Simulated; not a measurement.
# Al: strain along the normal

Al (fcc, Fm-3m, 15.807 Å³/atom at rest) under an equal strain ε in the (001) plane with the normal axis free, as in a coherent film. LDA in a plane-wave DFT program (PAW, default set), 420 eV, 28×28×28 Γ-centred mesh, Fermi-Dirac smearing 0.10 eV; ions are relaxed within the symmetry of each cell.

Here s stands for strain and y for normal strain.

```csv
strain (%),normal strain (%)
-1.50,1.75
-1.00,1.18
-0.50,0.59
0.00,0.00
0.50,-0.59
1.00,-1.12
1.50,-1.60
3.00,?
```

Fit y against s with a straight line, and predict the withheld value at s = 3.00.

Means: s 0, y 0.030. About the means, the sum of products is -7.9150 and the sum of squares of s is 7.0000; the slope is their ratio. Least squares gives y = 0.030 - 1.1307·s. Residuals (row less fit): 0.024, 0.019, -0.005, -0.030, -0.055, -0.019, 0.066; standard error 0.044 (degrees of freedom: 5). The slope, -1.13 ± 0.02, is the mean response of the normal axis over the fitted rows. The elastic value, −2C12/C11 for this plane, is the slope at zero strain, and the rows at ±0.50 show that it is steeper than the fit. At the withheld row, y = 0.030 - 1.1307 × 3.0 = -3.362%. The calculation gives -3.01%, 0.352% above the prediction (7.4 % of the range of y, the withheld value included). The row lies outside the fitted rows, so this is an extrapolation. From the scatter of the fitted rows alone, a prediction at this place has a standard error of 0.068%, so the miss is 5.2 times that.

One order more doesn't follow all runs of the series either: the slope changes along it. In a metal these values are sensitive to mesh and smearing; energies are taken to zero smearing, stresses follow the free energy. Rows are the converged runs of the series near zero and its far end; series whose fitted rows scatter by over a few per cent of the range, as at a crossing or softening among them, aren't shown in this form. Most that stay on the fit to the last digits aren't either.
